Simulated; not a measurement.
Si (R-3m), r2SCAN with spin-orbit coupling, rigid bands: Condition of this run: uniaxial stress along [111] of -1 GPa (compression positive) (the target of the relaxation). band gap 0.74 eV, N_c = 3.12e19 cm⁻³ and N_v = 1.34e19 cm⁻³ at 300 K, direction-averaged conductivity masses of 0.283 mₑ (electrons) and 0.341 mₑ (holes). Take k_BT = 0.02585 eV.

**Question.** Find the intrinsic carrier density and the intrinsic Fermi level.

**Answer.** n_i = √(N_c N_v) exp(−E_g/2k_BT) = 2.04e19 × exp(−14.31) = 1.2e13 cm⁻³. The level lies (k_BT/2) ln(N_v/N_c) = -11 meV from mid-gap (positive towards the conduction band). Each 0.1 eV added to the gap lowers n_i by a factor of 6.9.

**Question.** What thermal injection velocity √(2k_BT/πm) do the direction-averaged masses give for a ballistic channel?

**Answer.** 1.01e7 cm/s for electrons and 9.21e6 cm/s for holes, a ratio of √(m_h/m_e) = 1.10, for dilute carriers. A real channel's value depends on its direction: under this stress the holes are heavier along [111] than across it.

**Question.** What built-in voltage has an abrupt junction with N_A = 1e16 and N_D = 1e18 cm⁻³, all dopants ionised?

**Answer.** V_bi = E_g/e − (k_BT/e) ln(N_c N_v/(N_A N_D)) = 0.74 − 0.02585 × 10.64 = 0.46 V. It follows the computed gap one for one.

Rigid, parabolic bands with the computed gap; masses take one relaxation time for all states.
